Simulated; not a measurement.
Cost and result by functional for the surface energy of the (0001) surface of hcp Tl in its 1x1 cell, outermost plane spacing 2.83 Å in the ideal cut, in the program (plane waves, PAW). Single points on the PBE structure, on one kind of machine; costs are rough ratios of the slab run's core time (references not counted) to the cheapest single point. r2SCAN's cost holds its higher cutoff (500 against 420 eV). Differences are taken against r2SCAN for comparison alone: no measured value is at hand, so the table doesn't rank accuracy.

Model: 5-atom slab, 11.3 Å thick at the start, 12x12x1 mesh, Fermi-Dirac 0.1 eV, dipole correction, all atoms relaxed; symmetry of the start imposed; no spin, no spin-orbit, no U. These notes are the PBE run's.

```csv
functional,relative cost,surface energy (J/m²),less r2SCAN (J/m²)
LDA,1,0.44,0.08
RPBE,1,0.18,-0.17
PBEsol,1,0.37,0.02
r2SCAN,3,0.35,0.00
PBE (the relaxed run's value),–,0.28,-0.08
```

The values span 0.26 J/m², while the single points' costs differ by a factor of roughly 3. Differences are of unrounded values.

The program is a quantum-chemistry and plane-wave code.
